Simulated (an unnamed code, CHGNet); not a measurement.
## TaN (P-62m, No. 189): properties by level of theory

| level (code) | equilibrium lattice constant a (Å) | c axis length (Å) |
|---|---|---|
| CHGNet-r²SCAN (CHGNet) | 5.208 | 2.913 |
| LDA (unnamed code) | 5.150 | 2.875 |
| PBE (unnamed code) | 5.228 | 2.921 |
| PBEsol (unnamed code) | 5.181 | 2.895 |
| r²SCAN (unnamed code) | 5.202 | 2.908 |

The unnamed code's density-functional and Hartree–Fock values are scalar-relativistic unless marked +SOC, with PAW data made under PBE.

Computed values are for the static lattice.

The unnamed code is a quantum-chemistry and plane-wave program.
